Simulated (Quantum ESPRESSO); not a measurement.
# Input and output of a self-consistent single point for Mn₃SnH (Pm-3m, 5 atoms in the cell) (Quantum ESPRESSO)

Method of the run: PBEsol, GBRV 1.5 ultrasoft (PBESOL) pseudopotentials (plane waves; Quantum ESPRESSO).

The input file:

```fortran
&CONTROL
    calculation = 'scf'
    prefix = 'scf'
    outdir = './tmp'
    pseudo_dir = './'
    tprnfor = .true.
    tstress = .true.
/
&SYSTEM
    ibrav = 1
    celldm(1) = 7.7259222728
    nat = 5
    ntyp = 3
    ecutwfc = 50
    ecutrho = 400
    occupations = 'smearing'
    smearing = 'methfessel-paxton'
    degauss = 0.0099958
    nspin = 2
    starting_magnetization(1) = 0.267
/
&ELECTRONS
    conv_thr = 1.0d-10
    mixing_beta = 0.3
/
ATOMIC_SPECIES
Mn    54.9380  mn_pbesol_v1.5.uspp.F.UPF
Sn   118.7100  sn_pbesol_v1.4.uspp.F.UPF
H      1.0080  h_pbesol_v1.4.uspp.F.UPF
ATOMIC_POSITIONS {crystal}
Mn    0.5000000000    0.0000000000    0.0000000000
Mn    0.0000000000    0.5000000000    0.0000000000
Mn    0.0000000000    0.0000000000    0.5000000000
Sn    0.5000000000    0.5000000000    0.5000000000
H     0.0000000000    0.0000000000    0.0000000000
K_POINTS {automatic}
5 5 5  0 0 0
```

Output, abridged:

```
     G-vector sticks info
     --------------------
     sticks:   dense  smooth     PW     G-vecs:    dense   smooth      PW
     Sum        1893     949    277                62213    22119    3431

     bravais-lattice index     =            1
     lattice parameter (alat)  =       7.7259  a.u.
     unit-cell volume          =     461.1593 (a.u.)^3
     number of atoms/cell      =            5
     number of atomic types    =            3
     number of electrons       =        60.00
     number of Kohn-Sham states=           36
     kinetic-energy cutoff     =      50.0000  Ry
     charge density cutoff     =     400.0000  Ry
     scf convergence threshold =      1.0E-10
     mixing beta               =       0.3000
     number of iterations used =            8  plain     mixing
     Exchange-correlation= SLA  PW   PSX  PSC
                           (   1   4  10   8   0   0   0)

     crystal axes: (cart. coord. in units of alat)
               a(1) = (   1.000000   0.000000   0.000000 )
               a(2) = (   0.000000   1.000000   0.000000 )
               a(3) = (   0.000000   0.000000   1.000000 )

     reciprocal axes: (cart. coord. in units 2 pi/alat)
               b(1) = (  1.000000  0.000000  0.000000 )
               b(2) = (  0.000000  1.000000  0.000000 )
               b(3) = (  0.000000  0.000000  1.000000 )

     ./mn_pbesol_v1.5.uspp.F.UPF
     Pseudo is Ultrasoft + core correction, Zval = 15.0
     Using radial grid of  859 points,  6 beta functions with:
     Q(r) pseudized with  8 coefficients,  rinner =    0.950   0.950   0.950
                                                       0.950   0.950

     ./sn_pbesol_v1.4.uspp.F.UPF
     Pseudo is Ultrasoft + core correction, Zval = 14.0
     Using radial grid of  891 points,  6 beta functions with:
     Q(r) pseudized with  8 coefficients,  rinner =    1.350   1.350   1.350
                                                       1.350   1.350

     ./h_pbesol_v1.4.uspp.F.UPF
     Pseudo is Ultrasoft, Zval =  1.0
     Using radial grid of  615 points,  2 beta functions with:
     Q(r) pseudized with  8 coefficients,  rinner =    0.700

     atomic species   valence    mass     pseudopotential
     Mn               15.00    54.93800     Mn( 1.00)
     Sn               14.00   118.71000     Sn( 1.00)
     H                 1.00     1.00800     H ( 1.00)

     Starting magnetic structure
     atomic species   magnetization
     Mn              0.267
     Sn              0.000
     H               0.000

     48 Sym. Ops., with inversion, found

   Cartesian axes

     site n.     atom                  positions (alat units)
         1        Mn     tau(   1) = (   0.5000000   0.0000000   0.0000000  )
         2        Mn     tau(   2) = (   0.0000000   0.5000000   0.0000000  )
         3        Mn     tau(   3) = (   0.0000000   0.0000000   0.5000000  )
         4        Sn     tau(   4) = (   0.5000000   0.5000000   0.5000000  )
         5        H      tau(   5) = (   0.0000000   0.0000000   0.0000000  )

     number of k points=    10  Methfessel-Paxton smearing, width (Ry)=  0.0100
                       cart. coord. in units 2pi/alat
        k(    1) = (   0.0000000   0.0000000   0.0000000), wk =   0.0080000
        k(    2) = (   0.0000000   0.0000000   0.2000000), wk =   0.0480000
        k(    3) = (   0.0000000   0.0000000   0.4000000), wk =   0.0480000
   [... 7 lines left out ...]

     Dense  grid:    62213 G-vectors     FFT dimensions: (  50,  50,  50)

     Smooth grid:    22119 G-vectors     FFT dimensions: (  36,  36,  36)

     Initial potential from superposition of free atoms

     starting charge      57.4997, renormalised to      60.0000

     Self-consistent Calculation

     iteration #  1     ecut=    50.00 Ry     beta= 0.30
     Davidson diagonalization with overlap
     ethr =  1.00E-02,  avg # of iterations =  2.9

     total energy              =    -791.64854918 Ry
     estimated scf accuracy    <       7.48119039 Ry

     total magnetization       =     6.41 Bohr mag/cell
     absolute magnetization    =     6.85 Bohr mag/cell

     iteration #  2     ecut=    50.00 Ry     beta= 0.30
     Davidson diagonalization with overlap
     ethr =  1.00E-02,  avg # of iterations =  4.0

     total energy              =    -793.05714050 Ry
     estimated scf accuracy    <       0.97177341 Ry

     total magnetization       =     9.03 Bohr mag/cell
     absolute magnetization    =     9.58 Bohr mag/cell

     iteration #  3     ecut=    50.00 Ry     beta= 0.30
     Davidson diagonalization with overlap
     ethr =  1.62E-03,  avg # of iterations =  3.2

     total energy              =    -793.21415175 Ry
     estimated scf accuracy    <       0.06271412 Ry

     total magnetization       =     9.22 Bohr mag/cell
     absolute magnetization    =     9.79 Bohr mag/cell

   [... 13 blocks of this kind left out ...]

     iteration # 17     ecut=    50.00 Ry     beta= 0.30
     Davidson diagonalization with overlap
     ethr =  1.53E-12,  avg # of iterations =  3.8

     total energy              =    -793.24228660 Ry
     estimated scf accuracy    <          1.8E-10 Ry

     total magnetization       =     8.80 Bohr mag/cell
     absolute magnetization    =     9.48 Bohr mag/cell

     iteration # 18     ecut=    50.00 Ry     beta= 0.30
     Davidson diagonalization with overlap
     ethr =  3.00E-13,  avg # of iterations =  3.3

     Magnetic moment per site  (integrated on atomic sphere of radius R)
     atom   1 (R=0.206)  charge= 12.2425  magn=  2.6662
     atom   2 (R=0.206)  charge= 12.2425  magn=  2.6662
     atom   3 (R=0.206)  charge= 12.2425  magn=  2.6662
     atom   4 (R=0.292)  charge= 11.9318  magn= -0.1709
     atom   5 (R=0.206)  charge=  1.1944  magn= -0.0329

     End of self-consistent calculation

 ------ SPIN UP ------------

          k = 0.0000 0.0000 0.0000 (  2777 PWs)   bands (ev):

   -66.3255 -66.3042 -66.3042 -35.2636 -35.2636 -35.2636 -35.2344 -35.2344
   -35.2344 -35.0515 -35.0515 -35.0515  -7.2460  -7.2460  -7.2339  -7.2339
    -7.2339   3.4696   6.9051  10.5878  10.5878  10.8999  10.8999  10.8999
    12.3283  12.3283  12.3283  12.8062  12.8062  12.9126  12.9126  12.9126
    13.1746  13.6217  13.6217  13.6217

          k = 0.0000 0.0000 0.2000 (  2773 PWs)   bands (ev):

   -66.3237 -66.3059 -66.3041 -35.2599 -35.2599 -35.2595 -35.2359 -35.2359
   -35.2348 -35.0566 -35.0536 -35.0536  -7.2439  -7.2354  -7.2340  -7.2339
    -7.2339   3.8317   6.9140  10.0047  10.8086  10.8487  10.8487  10.9742
    11.9175  11.9175  12.0907  12.2355  12.6369  12.7958  12.8950  12.8950
    13.0288  13.6221  14.4167  14.4167

   [... 8 blocks of this kind left out ...]

 ------ SPIN DOWN ----------

          k = 0.0000 0.0000 0.0000 (  2777 PWs)   bands (ev):

   -62.9756 -62.9513 -62.9513 -31.9785 -31.9785 -31.9785 -31.9117 -31.9117
   -31.9117 -31.8528 -31.8528 -31.8528  -7.2932  -7.2932  -7.2786  -7.2786
    -7.2786   3.6140   7.5452  12.5807  12.5807  13.0292  13.0292  13.0292
    13.0669  13.0669  13.0669  15.1566  15.1566  15.1566  15.9943  15.9943
    16.3709  16.4116  16.4116  16.4116

          k = 0.0000 0.0000 0.2000 (  2773 PWs)   bands (ev):

   -62.9736 -62.9533 -62.9513 -31.9720 -31.9720 -31.9679 -31.9136 -31.9136
   -31.9122 -31.8648 -31.8574 -31.8574  -7.2912  -7.2827  -7.2787  -7.2787
    -7.2787   3.9671   7.4434  11.0477  12.5098  12.5098  12.8584  13.1176
    13.4854  13.4854  13.9251  15.0290  15.3590  15.3590  15.6829  15.9720
    16.1670  16.4122  16.4726  16.4726

   [... 8 blocks of this kind left out ...]

     the Fermi energy is    13.9628 ev

!    total energy              =    -793.24228660 Ry
     estimated scf accuracy    <          3.4E-11 Ry
     smearing contrib. (-TS)   =      -0.00037164 Ry
     internal energy E=F+TS    =    -793.24191496 Ry

     The total energy is F=E-TS. E is the sum of the following terms:
     one-electron contribution =    -362.26431351 Ry
     hartree contribution      =     212.38180155 Ry
     xc contribution           =    -122.30928473 Ry
     ewald contribution        =    -521.05011828 Ry

     total magnetization       =     8.80 Bohr mag/cell
     absolute magnetization    =     9.48 Bohr mag/cell

     convergence has been achieved in  18 iterations

     Forces acting on atoms (cartesian axes, Ry/au):

     atom    1 type  1   force =     0.00000000    0.00000000    0.00000000
   [... zero for the other atoms too ...]

     Total force =     0.000000     Total SCF correction =     0.000000

          total   stress  (Ry/bohr**3)                   (kbar)     P=     -181.77
  -0.00123565   0.00000000   0.00000000         -181.77        0.00        0.00
   0.00000000  -0.00123565   0.00000000            0.00     -181.77        0.00
   0.00000000   0.00000000  -0.00123565            0.00        0.00     -181.77

   JOB DONE.
```

The run converged in 18 iterations.

The starting cell comes from a database of computed structures (which also holds hypothetical and non-ambient phases and stackings), without a prior relaxation at this level. Its lattice was rescaled by a random factor within 2.5 % of one. The magnetic order is the one reached from the typed start; others were not searched systematically. With a pressure of about -18 GPa the cell is away from its equilibrium volume at this level.

Cost on one core of a shared machine: roughly 80 s.
